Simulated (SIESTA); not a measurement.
A self-consistent single point of AuBr (I4_1/amd, 8 atoms in the cell) with SIESTA

Level of theory: GGA PBEsol, numerical atomic orbitals TZP, PseudoDojo PBEsol standard norm-conserving potentials (rewritten from UPF to PSML) (SIESTA).

This input was run:

```
# files in the folder: Au.psml Br.psml (PseudoDojo PBEsol standard)
SystemName  AuBr
SystemLabel aubr

NumberOfAtoms                8
NumberOfSpecies              2
%block ChemicalSpeciesLabel
  1 79 Au
  2 35 Br
%endblock ChemicalSpeciesLabel
LatticeConstant              1.0 Ang
%block LatticeVectors
    -3.584660000    3.584660000    4.583935000
     3.584660000   -3.584660000    4.583935000
     3.584660000    3.584660000   -4.583935000
%endblock LatticeVectors
AtomicCoordinatesFormat      Ang
%block AtomicCoordinatesAndAtomicSpecies
     1.792330000    3.584660000    3.437951250  1
    -0.000000000    1.792330000    1.145983750  1
    -1.792330000    3.584660000    3.437951250  1
    -0.000000000    5.376990000    1.145983750  1
     3.584660000    0.000000000    4.101063287  2
     0.000000000   -0.000000000    6.393030787  2
    -0.000000000    0.000000000    2.774839213  2
     3.584660000    0.000000000    0.482871713  2
%endblock AtomicCoordinatesAndAtomicSpecies

XC.functional                GGA
XC.authors                   PBEsol
PAO.BasisSize                TZP
PAO.EnergyShift              0.01 Ry
MeshCutoff                   400 Ry
%block kgrid.MonkhorstPack
    3   0   0  0.0
    0   3   0  0.0
    0   0   3  0.0
%endblock kgrid.MonkhorstPack
OccupationFunction           FD
ElectronicTemperature        10 K

MaxSCFIterations             150
SCF.Mixer.Method             Broyden
SCF.Mixer.Weight             0.2
SCF.Mixer.History            8
SCF.DM.Tolerance             1.0E-05
Diag.ParallelOverK           true
WriteForces                  true
```

Log, with long lists cut:

```
reinit: Reading from file input.fdf

reinit: System Name: AuBr
reinit: System Label: aubr

coor:   Atomic-coordinates input format  =     Cartesian coordinates
coor:                                          (in Angstroms)

siesta: Atomic coordinates (Bohr) and species
siesta:      3.38701   6.77403   6.49679  1        1
siesta:     -0.00000   3.38701   2.16560  1        2
siesta:     -3.38701   6.77403   6.49679  1        3
siesta:     -0.00000  10.16104   2.16560  1        4
siesta:      6.77403   0.00000   7.74989  2        5
siesta:      0.00000  -0.00000  12.08108  2        6
siesta:     -0.00000   0.00000   5.24369  2        7
siesta:      6.77403   0.00000   0.91250  2        8

siesta: System type = bulk

initatomlists: Number of atoms, orbitals, and projectors:      8   168   172

siesta: ******************** Simulation parameters ****************************
redata: Spin configuration                          = none
redata: Time-Reversal Symmetry                      = T
redata: Number of Atomic Species                    =        2
redata: Mesh Cutoff                                 =   400.0000 Ry
redata: Net charge of the system                    =     0.0000 |e|
redata: Min. number of SCF Iter                     =        0
redata: Max. number of SCF Iter                     =      150
redata: SCF convergence failure will abort job
redata: SCF mix quantity                            = Hamiltonian
redata: Mix DM or H after convergence               =   F
redata: Recompute H after scf cycle                 =   F
redata: Mix DM in first SCF step                    =   T
redata: No kicks to SCF
redata: DM Mixing Weight for Kicks                  =     0.5000
redata: Require Harris convergence for SCF          =   F
redata: Harris energy tolerance for SCF             =     0.000100 eV
redata: Require DM convergence for SCF              =   T
   [... lines left out ...]
diag: Parallel distribution                         =     1 x     1
diag: Used triangular part                          = Lower
diag: Absolute tolerance                            =  0.100E-15
diag: Orthogonalization factor                      =  0.100E-05
diag: Memory factor                                 =  1.0000

superc: Internal auxiliary supercell:     3 x     3 x     5  =      45
superc: Number of atoms, orbitals, and projectors:    360   7560   7740

                        Single-point calculation

superc: Internal auxiliary supercell:     3 x     3 x     5  =      45
superc: Number of atoms, orbitals, and projectors:    360   7560   7740

outcell: Unit cell vectors (Ang):
       -3.584660    3.584660    4.583935
        3.584660   -3.584660    4.583935
        3.584660    3.584660   -4.583935

outcell: Cell vector modules (Ang)   :    6.834620    6.834620    6.834620
outcell: Cell angles (23,13,12) (deg):    116.7328    116.7328     95.7588
outcell: Cell volume (Ang**3)        :    235.6104
new_DM -- step:     1
Initializing Density Matrix...

Attempting to read DM from file... Failed...
DM filled with atomic data:

InitMesh: MESH = 80 x 80 x 72 = 460800
InitMesh: Mesh cutoff (required, used) =   400.000   492.637 Ry

stepf: Fermi-Dirac step function
        iscf     Eharris(eV)        E_KS(eV)     FreeEng(eV)     dDmax    Ef(eV) dHmax(eV)
   scf:    1   -17648.848556   -17715.549838   -17715.549838  1.252507 -0.862408 19.980877
   scf:    2   -17763.611425   -17745.011790   -17745.011790  0.601549 -2.612580  6.679973
   scf:    3   -17749.987082   -17748.237507   -17748.237507  0.215640 -2.803167  1.248724
   scf:    4   -17748.351716   -17748.411300   -17748.411300  0.105539 -3.446406  0.824867
   scf:    5   -17748.363308   -17748.439712   -17748.439712  0.060027 -3.129848  0.654818
   scf:    6   -17748.486651   -17748.469097   -17748.469097  0.015873 -3.259496  0.138150
   [... 9 lines left out ...]
   scf:   16   -17748.470495   -17748.470495   -17748.470495  0.000041 -3.292329  0.000292
   scf:   17   -17748.470495   -17748.470495   -17748.470495  0.000027 -3.292351  0.000215
   scf:   18   -17748.470495   -17748.470495   -17748.470495  0.000018 -3.292358  0.000166
   scf:   19   -17748.470495   -17748.470495   -17748.470495  0.000014 -3.292363  0.000130
   scf:   20   -17748.470495   -17748.470495   -17748.470495  0.000010 -3.292369  0.000102
SCF Convergence by DM+H criterion
max |DM_out - DM_in|         :     0.0000098919
max |H_out - H_in|      (eV) :     0.0001024006
SCF cycle converged after 20 iterations

Using DM_out to compute the final energy and forces

siesta: E_KS(eV) =           -17748.4705

siesta: E_KS - E_eggbox =    -17748.4705

siesta: Atomic forces (eV/Ang):
     1   -0.000000   -0.000000    0.000000
     2   -0.000000   -0.000000   -0.000000
     3    0.000000   -0.000000    0.000000
     4   -0.000000    0.000000   -0.000000
     5   -0.000195    0.005935   -0.239086
     6    0.005935   -0.000195   -0.239086
     7    0.000195   -0.005935    0.239086
     8   -0.005935    0.000195    0.239086
   Tot   -0.000000    0.000000   -0.000000
   Max    0.239086
   Res    0.097636    sqrt( Sum f_i^2 / 3N )
   Max    0.239086    constrained

Stress tensor Voigt[x,y,z,yz,xz,xy] (kbar):       35.26       35.26       27.05        0.09        0.09        0.01
(Free)E + p*V (eV/cell)   -17753.2530
Target enthalpy (eV/cell)   -17748.4705

siesta: Program's energy decomposition (eV):
siesta: Ebs     =     -2909.522217
siesta: Eions   =     23188.653862
siesta: Ena     =      2934.385181
siesta: Ekin    =      5117.113019
siesta: Enl     =       502.196401
siesta: Eso     =         0.000000
siesta: Edftu   =         0.000000
siesta: DEna    =       170.959084
siesta: DUscf   =         6.925316
siesta: DUext   =         0.000000
siesta: Ex      =     -3069.017119
siesta: Ec      =      -222.378516
siesta: Exc     =     -3291.395635
siesta: Eharris =    -17748.470495
siesta: Etot    =    -17748.470495
siesta: FreeEng =    -17748.470495

siesta: Atomic forces (eV/Ang):
siesta:      1   -0.000000   -0.000000    0.000000
siesta:      2   -0.000000   -0.000000   -0.000000
siesta:      3    0.000000   -0.000000    0.000000
siesta:      4   -0.000000    0.000000   -0.000000
siesta:      5   -0.000195    0.005935   -0.239086
siesta:      6    0.005935   -0.000195   -0.239086
siesta:      7    0.000195   -0.005935    0.239086
siesta:      8   -0.005935    0.000195    0.239086
siesta: ----------------------------------------
siesta:    Tot   -0.000000    0.000000   -0.000000

siesta: Stress tensor (static) (eV/Ang**3):
siesta:     0.022006    0.000004    0.000056
siesta:     0.000004    0.022006    0.000056
siesta:     0.000056    0.000056    0.016883

siesta: Cell volume =        235.610359 Ang**3

siesta: Pressure (static):
siesta:                Solid            Molecule  Units
siesta:          -0.00022108         -0.00019408  Ry/Bohr**3
siesta:          -0.02029845         -0.01781966  eV/Ang**3
siesta:         -32.52170565        -28.55023756  kBar
```

The run converged in 20 iterations.

The starting cell comes from a database of computed structures (which also holds hypothetical and non-ambient phases and stackings), without a prior relaxation at this level. Values carry the incompleteness of an atom-centred basis. With a pressure of about -3 GPa the cell is away from its equilibrium volume at this level.
